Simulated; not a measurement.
This concerns the surface energy of the Au(111) slab, the mean of its two faces. Reaction: 9 Au (fcc) → cell A.

Cell A: a slab of Au (fcc, Fm-3m) cut along (111), 9 atoms, hexagonal cell of 2.94 Å (7.5 Å²), symmetry P-3m1, 19.2 Å thick under 16 Å of vacuum, in-plane vectors held at the crystal's; planes from bottom to top: Au × 9; all atoms within 0.5 Å of the crystal's sites, so no reconstruction; spin state with PBE: run without spin, k-point mesh 18×18×1.
```
CELL_PARAMETERS angstrom
      2.94026     0.00000     0.00000
      1.47013     2.54634     0.00000
      0.00000     0.00000    35.20571
ATOMIC_POSITIONS crystal
  Au 0.33333 0.33333 0.22726
  Au 0.66667 0.66667 0.29618
  Au 0.00000 0.00000 0.36394
  Au 0.33333 0.33333 0.43194
  Au 0.66667 0.66667 0.50000
  Au 0.00000 0.00000 0.56806
  Au 0.33333 0.33333 0.63606
  Au 0.66667 0.66667 0.70382
  Au 0.00000 0.00000 0.77274
```

Reference: Au (fcc, Fm-3m), 1 atom in the cell, a perfect crystal on lattice vectors that match the other cells', k-point mesh 18×18×19 on the run's own vectors.

Plane-wave PAW calculations with the program, its PAW set soft_1, cutoff 420 eV, 500 eV for r2SCAN. The structures are at rest with PBE, within the held lattices; other levels are single points on them. Neutral cells; Fermi-Dirac smearing of at most 0.10 eV in the solids, energies taken to zero width. The lattices are those relaxed with PBE, so at other levels the solids can be strained, which adds to the spread. A dispersion term (D3(BJ), or D4 for r2SCAN) was computed beside these levels and is taken off wherever the name lacks it. No zero-point or thermal terms. Cells are local rest points, mostly with their start's symmetry. Spin-orbit coupling is left out. Values are for these cell sizes.

Q: What value does PBE give?

A: 0.74 J/m², for 9 Au (fcc) → cell A.

Q: How does the value move with the functional?

A: 
```json
[
 {"Functional": "PBE+D3(BJ)", "value (J/m²)": "1.39", "less PBE": "0.65"},
 {"Functional": "r2SCAN+D4", "value (J/m²)": "1.17", "less PBE": "0.43"}
]
```

The levels span 0.65 J/m², from PBE (0.74) to PBE+D3(BJ) (1.39).
